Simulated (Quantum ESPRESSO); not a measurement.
# A self-consistent single point of InHg (R-3m, 2 atoms in the cell) with Quantum ESPRESSO

Method: LDA (PZ), GBRV 1.5 ultrasoft (LDA) pseudopotentials (plane waves; Quantum ESPRESSO 7.5).

The input file:

```fortran
&control
  calculation = 'scf',
  outdir = './tmp',
  pseudo_dir = './',
  tprnfor = .true.,
  tstress = .true.,
/
&system
  ibrav = 0,
  nat = 2,
  ntyp = 2,
  ecutwfc = 40,
  ecutrho = 200,
  occupations = 'smearing',
  smearing = 'gaussian',
  degauss = 0.0073499,
/
&electrons
  conv_thr = 1.0d-10,
/
ATOMIC_SPECIES
In   114.8180  in_lda_v1.4.uspp.F.UPF
Hg   200.5920  hg_lda_v1.uspp.F.UPF
CELL_PARAMETERS angstrom
   1.81666576     1.04885247     4.42038400
  -1.81666576     1.04885247     4.42038400
   0.00000000    -2.09770494     4.42038400
ATOMIC_POSITIONS crystal
In    0.50000000    0.50000000    0.50000000
Hg    0.00000000    0.00000000    0.00000000
K_POINTS automatic
7 7 7  0 0 0
```

The program printed (abridged):

```
     Message from routine setup:
     using ibrav=0 with symmetry is DISCOURAGED, use correct ibrav instead
     G-vector sticks info
     --------------------
     sticks:   dense  smooth     PW     G-vecs:    dense   smooth      PW
     Sum         941     747    245                16315    11631    2173

     bravais-lattice index     =            0
     lattice parameter (alat)  =       9.2462  a.u.
     unit-cell volume          =     341.0337 (a.u.)^3
     number of atoms/cell      =            2
     number of atomic types    =            2
     number of electrons       =        25.00
     number of Kohn-Sham states=           17
     kinetic-energy cutoff     =      40.0000  Ry
     charge density cutoff     =     200.0000  Ry
     scf convergence threshold =      1.0E-10
     mixing beta               =       0.7000
     number of iterations used =            8  plain     mixing
     Exchange-correlation= SLA  PZ   NOGX NOGC
                           (   1   1   0   0   0   0   0)

     crystal axes: (cart. coord. in units of alat)
               a(1) = (   0.371289   0.214364   0.903434 )
               a(2) = (  -0.371289   0.214364   0.903434 )
               a(3) = (   0.000000  -0.428727   0.903434 )

     reciprocal axes: (cart. coord. in units 2 pi/alat)
               b(1) = (  1.346662  0.777495  0.368963 )
               b(2) = ( -1.346662  0.777495  0.368963 )
               b(3) = (  0.000000 -1.554991  0.368963 )

     ./in_lda_v1.4.uspp.F.UPF
     Pseudo is Ultrasoft + core correction, Zval = 13.0
     Using radial grid of  889 points,  6 beta functions with:
     Q(r) pseudized with  6 coefficients,  rinner =    1.400   1.400   1.400
                                                       1.400   1.400

     ./hg_lda_v1.uspp.F.UPF
     Pseudo is Ultrasoft + core correction, Zval = 12.0
     Using radial grid of  985 points,  6 beta functions with:
     Q(r) pseudized with  8 coefficients,  rinner =    2.000   2.000   2.000
                                                       2.000   2.000

     atomic species   valence    mass     pseudopotential
     In               13.00   114.81800     In( 1.00)
     Hg               12.00   200.59200     Hg( 1.00)

     12 Sym. Ops., with inversion, found

   Cartesian axes

     site n.     atom                  positions (alat units)
         1        In     tau(   1) = (   0.0000000   0.0000000   1.3551511  )
         2        Hg     tau(   2) = (   0.0000000   0.0000000   0.0000000  )

     number of k points=    44  Gaussian smearing, width (Ry)=  0.0073
                       cart. coord. in units 2pi/alat
        k(    1) = (   0.0000000   0.0000000   0.0000000), wk =   0.0058309
        k(    2) = (   0.0000000  -0.2221416   0.0527089), wk =   0.0349854
        k(    3) = (   0.0000000  -0.4442831   0.1054179), wk =   0.0349854
   [... 41 lines left out ...]

     Dense  grid:    16315 G-vectors     FFT dimensions: (  45,  45,  45)

     Smooth grid:    11631 G-vectors     FFT dimensions: (  40,  40,  40)

     Initial potential from superposition of free atoms

     starting charge      23.5000, renormalised to      25.0000

     Self-consistent Calculation

     iteration #  1     ecut=    40.00 Ry     beta= 0.70
     Davidson diagonalization with overlap
     ethr =  1.00E-02,  avg # of iterations =  4.0

     total energy              =    -239.51929700 Ry
     estimated scf accuracy    <       2.26276252 Ry

     iteration #  2     ecut=    40.00 Ry     beta= 0.70
     Davidson diagonalization with overlap
     ethr =  9.05E-03,  avg # of iterations =  2.0

     total energy              =    -240.25946630 Ry
     estimated scf accuracy    <       1.91820688 Ry

     iteration #  3     ecut=    40.00 Ry     beta= 0.70
     Davidson diagonalization with overlap
     ethr =  7.67E-03,  avg # of iterations =  2.0

     total energy              =    -240.62323751 Ry
     estimated scf accuracy    <       0.02433188 Ry

   [... 5 blocks of this kind left out ...]

     iteration #  9     ecut=    40.00 Ry     beta= 0.70
     Davidson diagonalization with overlap
     ethr =  5.86E-11,  avg # of iterations =  2.1

     total energy              =    -240.63015596 Ry
     estimated scf accuracy    <          2.0E-09 Ry

     iteration # 10     ecut=    40.00 Ry     beta= 0.70
     Davidson diagonalization with overlap
     ethr =  7.86E-12,  avg # of iterations =  2.1

     End of self-consistent calculation

          k = 0.0000 0.0000 0.0000 (  1451 PWs)   bands (ev):

    -4.2347  -4.2091  -4.2091  -4.1385  -4.1385   0.7900   2.8884   3.2041
     3.2041   3.3960   3.3960   9.3325  10.6027  16.3831  16.3831  20.4118
    20.4121

          k = 0.0000-0.2221 0.0527 (  1459 PWs)   bands (ev):

    -4.2256  -4.2033  -4.1834  -4.1510  -4.1345   1.1366   2.9585   3.1634
     3.2770   3.2864   3.3553   9.3268  11.1829  14.3738  16.0563  18.3088
    18.9493

   [... 42 blocks of this kind left out ...]

     the Fermi energy is    10.3698 ev

!    total energy              =    -240.63015596 Ry
     estimated scf accuracy    <          2.1E-11 Ry
     smearing contrib. (-TS)   =      -0.00046797 Ry
     internal energy E=F+TS    =    -240.62968799 Ry

     The total energy is F=E-TS. E is the sum of the following terms:
     one-electron contribution =     -51.43948088 Ry
     hartree contribution      =      48.24894243 Ry
     xc contribution           =     -75.78895345 Ry
     ewald contribution        =    -161.65019609 Ry

     convergence has been achieved in  10 iterations

     Forces acting on atoms (cartesian axes, Ry/au):

     atom    1 type  1   force =     0.00000000    0.00000000    0.00000000
     atom    2 type  2   force =     0.00000000    0.00000000    0.00000000

     Total force =     0.000000     Total SCF correction =     0.000000

          total   stress  (Ry/bohr**3)                   (kbar)     P=      -34.72
  -0.00016658   0.00000000   0.00000000          -24.50        0.00        0.00
   0.00000000  -0.00016658  -0.00000000            0.00      -24.50       -0.00
   0.00000000  -0.00000000  -0.00037499            0.00       -0.00      -55.16

   JOB DONE.
```

The run converged in 10 iterations.

The starting cell comes from a database of computed structures (which also holds hypothetical and non-ambient phases and stackings), without a prior relaxation at this level. Its lattice was rescaled by up to half a per cent. With a pressure of about -3 GPa the cell is away from its equilibrium volume at this level.

Cost on one core of a shared machine: roughly 40 s.
